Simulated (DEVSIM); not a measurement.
# abrupt GaP n-p junction

Structure: abrupt GaP n-p junction, at 300 K.

```tsv
layer (left to right)	material	thickness (μm)	Nd (cm⁻³)	Na (cm⁻³)	τn (s)	τp (s)
1	GaP	0.690	4.9e18	-	1.2e-6	1.2e-5
2	GaP	190	-	2.6e17	1.2e-6	1.2e-6
```

Left contact: ohmic. Right contact: ohmic. Voltage is applied to the left contact. Recombination: SRH at mid-gap, radiative, Auger. Mobility is μmin + (μ − μmin)/(1 + (N/Nref)^α).

This is a model device: material constants are rounded textbook-type values typed into the input, and sizes, dopings and lifetimes were drawn at random. Values at 300 K.

| parameter | GaP |
|---|---|
| gap (eV) | 2.26 |
| affinity (eV) | 3.8 |
| permittivity | 11.1 |
| Nc (cm⁻³) | 1.8e19 |
| Nv (cm⁻³) | 1.9e19 |
| μn (cm²/Vs) | 250 |
| μp (cm²/Vs) | 150 |
| μn,min | 10 |
| μp,min | 10 |
| Nref,n | 4.4e18 |
| Nref,p | 1e18 |
| αn | 0.8 |
| αp | 0.85 |
| B (cm³/s) | 1e-13 |
| Cn (cm⁶/s) | 1e-30 |
| Cp (cm⁶/s) | 1e-30 |

Simulated with DEVSIM: 1D drift-diffusion, Boltzmann statistics, complete ionisation; no tunnelling, impact ionisation, image-force lowering or self-heating.

- Potential step across the device at zero bias = 2.115 V
- Largest field in the device at zero bias = 410000 V/cm
- Dark forward voltage at 1 A/cm² = 1.918 V
- Dark forward voltage at 100 A/cm² = 2.332 V

Small-signal capacitance in reverse bias (quasi-static):

```json
[
 {"V (V)": "0.2", "C (nF/cm²)": "92.7"},
 {"V (V)": "0.5", "C (nF/cm²)": "87.1"},
 {"V (V)": "1", "C (nF/cm²)": "79.7"},
 {"V (V)": "1.5", "C (nF/cm²)": "73.9"},
 {"V (V)": "2", "C (nF/cm²)": "69.2"},
 {"V (V)": "3", "C (nF/cm²)": "62.0"},
 {"V (V)": "4", "C (nF/cm²)": "56.6"},
 {"V (V)": "5", "C (nF/cm²)": "52.5"},
 {"V (V)": "6.5", "C (nF/cm²)": "47.6"},
 {"V (V)": "8", "C (nF/cm²)": "44.0"},
 {"V (V)": "10", "C (nF/cm²)": "40.1"}
]
```

Dark forward current:

```tsv
V (V)	J (A/cm²)
-0.70	-3.3e-14
-0.80	-2.5e-13
-0.90	-1.8e-12
-1.00	-1.3e-11
-1.10	-9.4e-11
-1.15	-2.5e-10
-1.25	-1.9e-9
-1.35	-1.4e-8
-1.45	-1.2e-7
-1.55	-1.6e-6
-1.65	-4.4e-5
-1.75	-0.0018
-1.85	-0.085
-1.95	-2.8
-2.00	-8.7
-2.10	-29
-2.20	-57
-2.30	-89
-2.40	-130
-2.50	-170
-2.60	-210
-2.70	-260
-2.80	-320
-2.85	-350
-2.95	-410
-3.05	-480
-3.15	-550
-3.25	-620
```
